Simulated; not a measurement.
Starting geometry of a relaxation of a model of amorphous Si$_{30}$N$_{44}$Ti$_{3}$, as a machine-learned potential (CHGNet) left it. It is a model cell: composition and starting density were chosen by hand, and all elements were melted together.

```
Ti3N44Si30
1.0
    9.55219     0.00000     0.00000
    0.00000     9.55219     0.00000
    0.00000     0.00000     9.55219
Si N Ti
30 44 3
Direct
  0.05772   0.50522   0.34496
  0.45473   0.72306   0.39649
  0.67564   0.11177   0.16752
  0.27783   0.96404   0.21974
  0.05438   0.56985   0.93492
  0.63693   0.97375   0.92943
  0.99738   0.29397   0.56648
  0.46077   0.56470   0.65676
  0.72838   0.19450   0.75326
  0.81206   0.43817   0.09917
  0.73617   0.87915   0.39496
  0.74629   0.69423   0.60547
  0.35877   0.40256   0.42469
  0.03280   0.59400   0.64828
  0.58326   0.18542   0.45602
  0.89090   0.91120   0.93083
  0.22908   0.38930   0.12901
  0.99832   0.78027   0.42293
  0.42883   0.75341   0.88939
  0.23452   0.34801   0.72768
  0.15884   0.14323   0.98292
  0.82174   0.43996   0.79849
  0.62604   0.72676   0.12027
  0.40854   0.19684   0.00163
  0.13899   0.85280   0.94301
  0.26228   0.82208   0.64085
  0.27466   0.12079   0.50418
  0.54433   0.45986   0.95511
  0.53307   0.96057   0.64831
  0.82289   0.31057   0.32357
  0.56562   0.10759   0.02647
  0.47218   0.58239   0.83687
  0.18940   0.05471   0.35593
  0.40812   0.22349   0.42745
  0.02342   0.46879   0.51796
  0.85741   0.60205   0.71765
  0.52861   0.89007   0.81780
  0.77889   0.03837   0.84081
  0.89061   0.46944   0.26318
  0.62684   0.75069   0.30439
  0.17829   0.85051   0.11629
  0.94202   0.21696   0.41410
  0.41800   0.36695   0.06301
  0.09108   0.76599   0.58974
  0.91202   0.46134   0.95561
  0.10180   0.25486   0.10960
  0.27909   0.22533   0.86286
  0.60708   0.13254   0.62995
  0.15939   0.22485   0.60819
  0.83704   0.70270   0.45295
  0.78225   0.25572   0.15427
  0.73582   0.87292   0.04873
  0.87081   0.29289   0.69692
  0.04989   0.01101   0.92505
  0.17993   0.54837   0.06022
  0.64859   0.05159   0.33534
  0.35642   0.42589   0.61238
  0.26547   0.80554   0.82526
  0.30412   0.07565   0.08142
  0.66402   0.35578   0.84765
  0.45721   0.54234   0.35475
  0.39593   0.71546   0.57591
  0.66696   0.86050   0.57007
  0.66300   0.54644   0.07544
  0.62491   0.56287   0.58533
  0.99273   0.75158   0.92314
  0.67269   0.33455   0.41231
  0.91552   0.92905   0.35184
  0.09875   0.67550   0.31983
  0.12758   0.50182   0.77622
  0.21241   0.41035   0.31166
  0.35858   0.83840   0.31115
  0.45717   0.74664   0.06352
  0.34964   0.98253   0.59815
  0.26243   0.69263   0.18861
  0.01835   0.09874   0.27594
  0.66731   0.54122   0.39160
```

The numbers are results of PBE, scalar-relativistic without spin-orbit coupling (plane waves to 420 eV, PAW), not measurements. Sampling: the zone centre alone; Fermi-Dirac width 0.02 eV; no spin polarisation. The cell may change its volume and shape.

Bonds are counted up to Si-Si 2.60 Å, Si-N 2.10 Å, Si-Ti 2.78 Å, N-N 1.70 Å, N-Ti 2.54 Å, Ti-Ti 3.12 Å. Two cations that share two anions don't count as bonded, nor two that share one unless they lie closer than Si-Si 2.38 Å, Si-Ti 2.71 Å, Ti-Ti 3.04 Å.

Q: What does the relaxation do?

A: The energy falls by 24 meV/atom in 14 steps, and the largest force component goes from 0.96 to 0.013 eV/Å. Self-consistency was reached. The volume changes by -0.7 %, to 865.5 Å³ (the energy change holds a step of up to some meV/atom where a fresh plane-wave basis is taken at the new cell). Stress components of up to 0.0 GPa stay. Mean coordination at one set of cut-offs (metal atoms count anions alone where O, N, F or Cl are present): Si 4.00 to 4.00, N 3.05 to 3.07, Ti 4.67 to 5.00. A later run seeded with moments lost them.

Q: Which 12 atoms move most, and how (Å, apart from the cell's own change and a common shift)?

A: 
| atom | dx | dy | dz |
|---|---|---|---|
| Si3 | -0.19 | 0.20 | 0.07 |
| N52 | 0.00 | -0.22 | -0.11 |
| Ti75 | 0.02 | -0.16 | 0.08 |
| Ti77 | 0.15 | 0.08 | 0.02 |
| N71 | 0.05 | 0.15 | -0.06 |
| N68 | -0.04 | 0.06 | -0.15 |
| N54 | -0.04 | 0.00 | 0.12 |
| N59 | -0.02 | -0.08 | -0.09 |
| N41 | 0.03 | -0.10 | 0.01 |
| Si6 | -0.02 | -0.10 | 0.05 |
| Si4 | -0.04 | -0.09 | -0.04 |
| N73 | 0.00 | -0.10 | -0.01 |
